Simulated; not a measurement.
zinc blende GaAs, (110) cell, strained to AlP (held in plane at the lattice of AlP): strain -4.13 and -4.15 % in plane, +2.56 % along the normal after relaxing.

```
CELL_PARAMETERS angstrom
      3.89517     0.00000     0.00000
      0.00000     5.50745     0.00000
      0.00000     0.00000     4.16675
ATOMIC_POSITIONS crystal
  Ga 0.00000 0.99467 0.00000
  As 0.50000 0.25533 0.00000
  Ga 0.50000 0.49467 0.50000
  As 0.00000 0.75533 0.50000
```

Values marked by level come from PBE (plane waves to 420 eV, PAW); r2SCAN (plane waves to 500 eV, PAW); PBE with spin-orbit coupling (plane waves to 420 eV, PAW); HSE06 (plane waves to 420 eV, PAW). Geometries and values that name no level are of the first. Values not marked SOC have no spin–orbit coupling; PBE gaps are too small against experiment. Its k-point mesh 8×6×8, Fermi–Dirac width 0.01 eV. HSE06 ran on meshes of its own (5×4×5); its edges and gaps are taken over the mesh and over extra points off it, mostly where PBE has its edges.

All levels ran on one geometry.

```json
[
 {"level": "PBE", "mesh": "8×6×8", "gap (eV)": "0.31", "valence edge over the mean potential (eV)": "2.23", "conduction edge (eV)": "2.54"},
 {"level": "r2SCAN", "mesh": "8×6×8", "gap (eV)": "0.77", "valence edge over the mean potential (eV)": "1.99", "conduction edge (eV)": "2.76"},
 {"level": "HSE06", "mesh": "5×4×5", "gap (eV)": "?", "valence edge over the mean potential (eV)": "?", "conduction edge (eV)": "?"},
 {"level": "PBE+SOC", "mesh": "8×6×8", "gap (eV)": "0.25", "valence edge over the mean potential (eV)": "2.29", "conduction edge (eV)": "2.54"}
]
```

Q: Complete the blanks.

A: 
- HSE06, gap (eV): 1.16
- HSE06, valence edge over the mean potential (eV): 1.82
- HSE06, conduction edge (eV): 2.98
